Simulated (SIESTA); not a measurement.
# Short convergence ladders for TlPdF3 (P1, 5 atoms in the cell)

```yaml
crystal:
  lattice:
    - [4.29269, 0.00000, 0.00000]
    - [0.01633, 4.29273, 0.00000]
    - [0.00345, 0.03399, 4.29343]
  atoms:
    - { symbol: Tl, position: [0.99900, 0.99800, 0.00504] }
    - { symbol: Pd, position: [0.50009, 0.49781, 0.48724] }
    - { symbol: F, position: [0.00007, 0.49642, 0.48572] }
    - { symbol: F, position: [0.50151, 0.49987, 0.98714] }
    - { symbol: F, position: [0.49931, 0.99780, 0.48651] }
```

Base method: GGA PBEsol, numerical atomic orbitals DZP, PseudoDojo PBEsol standard norm-conserving potentials (rewritten from UPF to PSML) (SIESTA 5.4.2).

Base settings: XC.functional = GGA; XC.authors = PBEsol; potentials = PseudoDojo PBEsol standard; PAO.BasisSize = DZP; PAO.EnergyShift = 0.01 Ry; MeshCutoff = 300 Ry; kgrid.MonkhorstPack = 4 4 4; OccupationFunction = MP; OccupationMPOrder = 0; ElectronicTemperature = 1160.45 K.

**The k-point mesh**

Only quantities that move along the ladder and can be compared are tabulated.

| kgrid.MonkhorstPack | free energy less the last step's (meV/atom) | pressure (GPa) | largest difference of a force vector from the last step's (eV/Å) |
|---|---|---|---|
| 2 2 2 | -78.19 | -4.11 | 0.020 |
| 4 4 4 | 21.59 | -3.13 | 0.008 |
| 5 5 5 | 5.41 | -3.50 | 0.002 |
| 7 7 7 | -2.56 | -3.55 | 0.000 |
| 9 9 9 | 0.01 | -3.54 | 0.001 |
| 11 11 11 | 0.37 | -3.52 | 0.000 |
| 12 12 12 | -0.74 | -3.54 | 0.000 |
| 15 15 15 | 0.00 | -3.53 | 0.000 |

Coarsest kgrid.MonkhorstPack that holds the forces within 0.01 eV/Å of the last step, with all finer ones: 4 4 4; the step before is off by 0.020 eV/Å.

Coarsest kgrid.MonkhorstPack that holds the free energy within 2 meV/atom of the last step, with all finer ones: 9 9 9; the step before is off by 2.6 meV/atom.

Coarsest kgrid.MonkhorstPack that holds the pressure within 0.5 GPa of the last step, with all finer ones: 4 4 4; the step before is off by 0.58 GPa.

**The k-point mesh at a smearing width of 0.05 eV**

In this ladder: ElectronicTemperature = 580.23 K.

Only quantities that move along the ladder and can be compared are tabulated.

| kgrid.MonkhorstPack | free energy less the last step's (meV/atom) | pressure (GPa) | largest difference of a force vector from the last step's (eV/Å) |
|---|---|---|---|
| 3 3 3 | -31.10 | -4.04 | 0.003 |
| 4 4 4 | 25.01 | -3.13 | 0.008 |
| 5 5 5 | 5.66 | -3.51 | 0.001 |
| 7 7 7 | -1.98 | -3.56 | 0.000 |
| 10 10 10 | 1.45 | -3.52 | 0.000 |
| 12 12 12 | -0.52 | -3.55 | 0.000 |
| 18 18 18 | 0.00 | -3.55 | 0.000 |

Coarsest kgrid.MonkhorstPack that holds the pressure within 0.2 GPa of the last step, with all finer ones: 5 5 5; the step before is off by 0.42 GPa.

Coarsest kgrid.MonkhorstPack that holds the free energy within 5 meV/atom of the last step, with all finer ones: 7 7 7; the step before is off by 5.7 meV/atom.

Coarsest kgrid.MonkhorstPack that holds the forces within 0.005 eV/Å of the last step, with all finer ones: 5 5 5; the step before is off by 0.008 eV/Å.

**The width of Methfessel-Paxton smearing**

In this ladder: kgrid.MonkhorstPack = 7 7 7; OccupationMPOrder = 1.

Narrow widths need finer meshes than wide ones, so the last steps can hold mesh noise: in the first ladder (order 0, 1160.45 K) the 7 7 7 mesh is still 2.6 meV/atom off, so differences of a few meV/atom here don't settle which width is converged.

Only quantities that move along the ladder and can be compared are tabulated; pressure and forces are left out, as mesh noise rules them at narrow widths.

```tsv
ElectronicTemperature	free energy less the last step's (meV/atom)
11604.5 K	25.14
5802.26 K	2.35
3481.36 K	0.01
1160.45 K	0.00
```

On the base run: the starting cell comes from a database of computed structures (which also holds hypothetical and non-ambient phases and stackings), without a prior relaxation at this level. Its lattice was rescaled by up to half a per cent. One atom was moved a little off its site on purpose. Spin polarisation is off, though Pd(II) in an octahedron of fluorides usually carries a moment, so these ladders are for a non-magnetic state that need not be the ground state. Values carry the incompleteness of an atom-centred basis. In the base run, with a pressure of about -3 GPa the cell is away from its equilibrium volume at this level. Without a gap this mesh is coarse (it stands for a supercell whose shortest vector is 17 Å).

Left out of this page: 2 runs of the series outside the window shown, repeating another row's setting, or not comparable.
